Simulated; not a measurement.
## NiGe (0 0 1) on silicon (0 0 1), B on 2 of 4 substrate sites at each interface (film strained to the substrate, started from cuts of the bulks and a machine-learned relaxation; slabs Si44B4 and Ni24Ge24, which can lie off the formulas)

A periodic stack without vacuum, NiGe (0 0 1) on silicon (0 0 1), B on 2 of 4 substrate sites at each interface (film strained to the substrate, started from cuts of the bulks and a machine-learned relaxation; slabs Si44B4 and Ni24Ge24, which can lie off the formulas): substrate slab Si44B4, film Ni24Ge24, surface cells [[0, -1], [4, 1]] and [[1, 0], [1, 3]], film strained by +1.5 and +4.6 %, outermost planes Si/Si and Ge/Ge as cut, which need not be the usual terminations and can put a slab off its formula.

The start was prepared with a machine-learned potential, and the result is one local minimum, with the in-plane cell held and forces under 0.04 eV/Å; the film can end far from its bulk form.

All values below come from PBE (plane waves to 420 eV, PAW). No spin–orbit coupling; the runs are not spin-polarised; PBE gaps are too small against experiment. Its k-point mesh 5×3×1, Fermi–Dirac width 0.05 eV.

```
Quantity                                                                                   Result
--------------------------------------------------------------------------------  ---------------
interface area                                                                            59.9 Å²
period                                                                                    27.13 Å
heights between the nearest atoms of the two slabs at the two interfaces          1.00 and 0.98 Å
Ni–Si contacts across the interfaces within 1.22 times the sum of covalent radii  10, mean 2.42 Å
Ge–Si contacts across the interfaces within 1.22 times the sum of covalent radii   6, mean 2.74 Å
B–Ge contacts across the interfaces within 1.22 times the sum of covalent radii    4, mean 2.11 Å
B–Ni contacts across the interfaces within 1.22 times the sum of covalent radii    3, mean 2.15 Å
hole barrier (PBE)                                                                        0.13 eV
electron barrier (PBE)                                                                    0.48 eV
```

```yaml
crystal:
  lattice:
    - [5.46599, 0.00178, 0.23702]
    - [5.46597, 10.94179, 0.08309]
    - [2.16675, -0.43555, 27.25732]
  atoms:
    - { symbol: Si, position: [0.09458, 0.99408, 0.05754] }
    - { symbol: Si, position: [0.33518, 0.22507, 0.06081] }
    - { symbol: Si, position: [0.64540, 0.48645, 0.06093] }
    - { symbol: Si, position: [0.87482, 0.71747, 0.06156] }
    - { symbol: B, position: [0.23910, 0.10832, 0.02305] }
    - { symbol: Si, position: [0.33689, 0.41958, 0.02311] }
    - { symbol: B, position: [0.92397, 0.54953, 0.02930] }
    - { symbol: Si, position: [0.02873, 0.84436, 0.01044] }
    - { symbol: Si, position: [0.53743, 0.98470, 0.15885] }
    - { symbol: Si, position: [0.77956, 0.23487, 0.16348] }
    - { symbol: Si, position: [0.04812, 0.48441, 0.16044] }
    - { symbol: Si, position: [0.29153, 0.74080, 0.16184] }
    - { symbol: Si, position: [0.68985, 0.11130, 0.11066] }
    - { symbol: Si, position: [0.94345, 0.35267, 0.11391] }
    - { symbol: Si, position: [0.21984, 0.60705, 0.11202] }
    - { symbol: Si, position: [0.44507, 0.85715, 0.10699] }
    - { symbol: Si, position: [0.96881, 0.99445, 0.26221] }
    - { symbol: Si, position: [0.21762, 0.24192, 0.26234] }
    - { symbol: Si, position: [0.47112, 0.49492, 0.26164] }
    - { symbol: Si, position: [0.72064, 0.74419, 0.26169] }
    - { symbol: Si, position: [0.13172, 0.11218, 0.21113] }
    - { symbol: Si, position: [0.37466, 0.36519, 0.21321] }
    - { symbol: Si, position: [0.63593, 0.61543, 0.21077] }
    - { symbol: Si, position: [0.87604, 0.86703, 0.21119] }
    - { symbol: Si, position: [0.40583, 0.00085, 0.36261] }
    - { symbol: Si, position: [0.64486, 0.25423, 0.36389] }
    - { symbol: Si, position: [0.90112, 0.49943, 0.36287] }
    - { symbol: Si, position: [0.14786, 0.75145, 0.36161] }
    - { symbol: Si, position: [0.56068, 0.12370, 0.31285] }
    - { symbol: Si, position: [0.80857, 0.37198, 0.31235] }
    - { symbol: Si, position: [0.05947, 0.62198, 0.31205] }
    - { symbol: Si, position: [0.31089, 0.87266, 0.31221] }
    - { symbol: Si, position: [0.84159, 0.00947, 0.46145] }
    - { symbol: Si, position: [0.08428, 0.25658, 0.46554] }
    - { symbol: Si, position: [0.31467, 0.51656, 0.46542] }
    - { symbol: Si, position: [0.57230, 0.75612, 0.46106] }
    - { symbol: Si, position: [0.99694, 0.13187, 0.41214] }
    - { symbol: Si, position: [0.23447, 0.38172, 0.41560] }
    - { symbol: Si, position: [0.48437, 0.62838, 0.41146] }
    - { symbol: Si, position: [0.74484, 0.87812, 0.41338] }
    - { symbol: B, position: [0.36725, 0.98840, 0.54718] }
    - { symbol: Si, position: [0.48412, 0.27078, 0.56439] }
    - { symbol: B, position: [0.76384, 0.51536, 0.54736] }
    - { symbol: Si, position: [0.77981, 0.84195, 0.55727] }
    - { symbol: Si, position: [0.43575, 0.12562, 0.51412] }
    - { symbol: Si, position: [0.66581, 0.39479, 0.51385] }
    - { symbol: Si, position: [0.88737, 0.63709, 0.51611] }
    - { symbol: Si, position: [0.19329, 0.89842, 0.51293] }
    - { symbol: Ni, position: [0.70299, 0.12850, 0.72426] }
    - { symbol: Ni, position: [0.38128, 0.45618, 0.72410] }
    - { symbol: Ni, position: [0.04995, 0.78437, 0.72554] }
    - { symbol: Ni, position: [0.61305, 0.26920, 0.64205] }
    - { symbol: Ni, position: [0.25421, 0.61484, 0.64626] }
    - { symbol: Ni, position: [0.89892, 0.95996, 0.64950] }
    - { symbol: Ni, position: [0.11656, 0.28702, 0.62416] }
    - { symbol: Ni, position: [0.74308, 0.64107, 0.60186] }
    - { symbol: Ni, position: [0.44324, 0.92972, 0.62255] }
    - { symbol: Ni, position: [0.19919, 0.12415, 0.75058] }
    - { symbol: Ni, position: [0.86027, 0.46089, 0.74819] }
    - { symbol: Ni, position: [0.53175, 0.78862, 0.74898] }
    - { symbol: Ge, position: [0.02923, 0.10756, 0.60114] }
    - { symbol: Ge, position: [0.67515, 0.44830, 0.61404] }
    - { symbol: Ge, position: [0.25391, 0.78898, 0.60142] }
    - { symbol: Ge, position: [0.31031, 0.29725, 0.76911] }
    - { symbol: Ge, position: [0.98746, 0.62323, 0.77110] }
    - { symbol: Ge, position: [0.66115, 0.95766, 0.76616] }
    - { symbol: Ge, position: [0.86425, 0.28621, 0.70704] }
    - { symbol: Ge, position: [0.52775, 0.62222, 0.70434] }
    - { symbol: Ge, position: [0.18810, 0.95494, 0.70687] }
    - { symbol: Ge, position: [0.42940, 0.11373, 0.66414] }
    - { symbol: Ge, position: [0.10121, 0.46224, 0.66173] }
    - { symbol: Ge, position: [0.78617, 0.77539, 0.66429] }
    - { symbol: Ni, position: [0.60981, 0.13369, 0.91992] }
    - { symbol: Ni, position: [0.21754, 0.47771, 0.94203] }
    - { symbol: Ni, position: [0.91436, 0.80792, 0.93083] }
    - { symbol: Ni, position: [0.44127, 0.30557, 0.85390] }
    - { symbol: Ni, position: [0.11337, 0.62981, 0.85829] }
    - { symbol: Ni, position: [0.78706, 0.96322, 0.84974] }
    - { symbol: Ni, position: [0.95805, 0.30032, 0.83021] }
    - { symbol: Ni, position: [0.62948, 0.62758, 0.83155] }
    - { symbol: Ni, position: [0.29771, 0.96276, 0.82397] }
    - { symbol: Ni, position: [0.07601, 0.13014, 0.95482] }
    - { symbol: Ni, position: [0.70230, 0.46025, 0.97264] }
    - { symbol: Ni, position: [0.38607, 0.81537, 0.95102] }
    - { symbol: Ge, position: [0.82984, 0.13396, 0.80876] }
    - { symbol: Ge, position: [0.50498, 0.46492, 0.80913] }
    - { symbol: Ge, position: [0.17963, 0.78929, 0.80949] }
    - { symbol: Ge, position: [0.19583, 0.28672, 0.96707] }
    - { symbol: Ge, position: [0.78825, 0.65756, 0.96866] }
    - { symbol: Ge, position: [0.56002, 0.98292, 0.97429] }
    - { symbol: Ge, position: [0.71336, 0.30445, 0.91755] }
    - { symbol: Ge, position: [0.39126, 0.63035, 0.91908] }
    - { symbol: Ge, position: [0.06702, 0.97159, 0.90828] }
    - { symbol: Ge, position: [0.30185, 0.13107, 0.86843] }
    - { symbol: Ge, position: [0.96224, 0.46656, 0.87674] }
    - { symbol: Ge, position: [0.63683, 0.80338, 0.86869] }
```
